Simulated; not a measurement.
# Response to strain in Sn

Consider Sn in the diamond structure (space group Fd-3m, No. 227; a = 6.5665 Å). Axes: x, y, z lie along the cube axes.

The base is the cell relaxed at this level. Strains are applied to it with all other cell strains held at zero (no lateral contraction), and any free atomic positions relax.

Level of theory: DFT with r2SCAN, PAW potentials and a 500 eV plane-wave cutoff, scalar-relativistic without spin-orbit coupling.

Candidates:
(a) uniaxial strain ε_zz = +3.00 %
(b) uniaxial strain ε_zz = +1.50 %
(c) uniaxial strain ε_zz = +0.50 %
(d) uniaxial strain ε_zz = +2.00 %

Notes on the quantities. energy relative to the base: free energy F.

Problem. Order them by energy relative to the base, lowest first, and estimate each energy in meV/atom.

Solution. (c) uniaxial strain ε_zz = +0.50 % (+0.2 meV/atom), (b) uniaxial strain ε_zz = +1.50 % (+1.6 meV/atom), (d) uniaxial strain ε_zz = +2.00 % (+2.8 meV/atom), (a) uniaxial strain ε_zz = +3.00 % (+6.3 meV/atom)

Stability against distortions was not tested.
